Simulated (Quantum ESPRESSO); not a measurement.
A self-consistent single point of a (111) slab of Tl (cut from a parent of space group no. 194; 12 atoms in the cell) with Quantum ESPRESSO.

Method: PBE, PseudoDojo standard norm-conserving (PBE) pseudopotentials (plane waves; Quantum ESPRESSO).

```yaml
crystal:
  lattice:
    - [6.11815, 0.00000, 0.00000]
    - [3.05907, 5.97024, 0.00000]
    - [0.00000, 0.00000, 21.18720]
  atoms:
    - { symbol: Tl, position: [0.87139, 0.09055, 0.32261] }
    - { symbol: Tl, position: [0.76618, 0.63431, 0.28319] }
    - { symbol: Tl, position: [0.41515, 0.00304, 0.40145] }
    - { symbol: Tl, position: [0.30993, 0.54680, 0.36203] }
    - { symbol: Tl, position: [0.95890, 0.91553, 0.48029] }
    - { symbol: Tl, position: [0.85369, 0.45928, 0.44087] }
    - { symbol: Tl, position: [0.50266, 0.82801, 0.55913] }
    - { symbol: Tl, position: [0.39745, 0.37177, 0.51971] }
    - { symbol: Tl, position: [0.04642, 0.74050, 0.63797] }
    - { symbol: Tl, position: [0.94120, 0.28426, 0.59855] }
    - { symbol: Tl, position: [0.59017, 0.65299, 0.71681] }
    - { symbol: Tl, position: [0.48496, 0.19675, 0.67739] }
```

Reference input (self-consistent single point, DFT, PBE, plane waves, PseudoDojo standard norm-conserving (PBE) pseudopotentials): ecutwfc = 65 Ry; occupations = smearing; smearing = mp; degauss = 0.0036749 Ry; potentials = {Tl: Tl.upf}; K_POINTS = automatic 4 3 1 0 0 0; conv_thr = 1e-10 Ry; mixing_beta = 0.3. This run's input differs from it in these lines:

```diff
@@ -12,3 +12,3 @@
     ntyp = 1
-    ecutwfc = 65
+    ecutwfc = 26
     occupations = 'smearing'
```

Log, with long lists cut:

```
     Self-consistent Calculation

     iteration #  1     ecut=    26.00 Ry     beta= 0.30

     negative rho (up, down):  2.258E-02 0.000E+00

     total energy              =   -1441.63135246 Ry
     estimated scf accuracy    <       1.82879369 Ry

     iteration #  2     ecut=    26.00 Ry     beta= 0.30

     negative rho (up, down):  1.713E-02 0.000E+00

     total energy              =   -1441.48559879 Ry
     estimated scf accuracy    <       1.44712732 Ry

     iteration #  3     ecut=    26.00 Ry     beta= 0.30

     negative rho (up, down):  4.332E-03 0.000E+00

     total energy              =   -1441.49787134 Ry
     estimated scf accuracy    <       0.78008364 Ry

   [... 13 blocks of this kind left out ...]

     iteration # 17     ecut=    26.00 Ry     beta= 0.30

     total energy              =   -1441.59729610 Ry
     estimated scf accuracy    <          2.3E-10 Ry

     iteration # 18     ecut=    26.00 Ry     beta= 0.30
     End of self-consistent calculation

     the Fermi energy is     2.8851 ev

!    total energy              =   -1441.59729610 Ry
     estimated scf accuracy    <          3.7E-11 Ry
     smearing contrib. (-TS)   =       0.00013782 Ry
     internal energy E=F+TS    =   -1441.59743392 Ry

     convergence has been achieved in  18 iterations

     Forces acting on atoms (cartesian axes, Ry/au):

     atom    1 type  1   force =    -0.00294765    0.00052206    0.00305444
     atom    2 type  1   force =     0.00287581    0.00125353    0.01265367
     atom    3 type  1   force =     0.00207919    0.00284083   -0.00191302
     atom    4 type  1   force =    -0.00359145    0.00015494   -0.00268005
     atom    5 type  1   force =     0.00042579    0.00295742   -0.00053725
   [... lines left out ...]

     Total force =     0.021729     Total SCF correction =     0.000016

          total   stress  (Ry/bohr**3)                   (kbar)     P=    -1224.31
  -0.00830415   0.00000288   0.00000310        -1221.58        0.42        0.46
   0.00000288  -0.00833864  -0.00000877            0.42    -1226.66       -1.29
   0.00000310  -0.00000877  -0.00832533            0.46       -1.29    -1224.70

   JOB DONE.
```

The self-consistency loop converged in 18 iterations, but 26 Ry is far too low a cutoff for this potential: the pressure of -1224 kbar is an artefact of the small basis (-3 kbar at 65 Ry), and the total energy is far from converged. Against the reference run the free energy rises by 13.6 eV/atom and the largest force goes from 0.266 to 0.335 eV/Å.

The starting cell comes from a database of computed structures (which also holds hypothetical and non-ambient phases and stackings), without a prior relaxation at this level. The slab is cut from that crystal, and its faces are unrelaxed. Its lattice was rescaled in the plane by a random factor within 2.5 % of one.

Cost on one core of a shared machine: roughly 6 min.
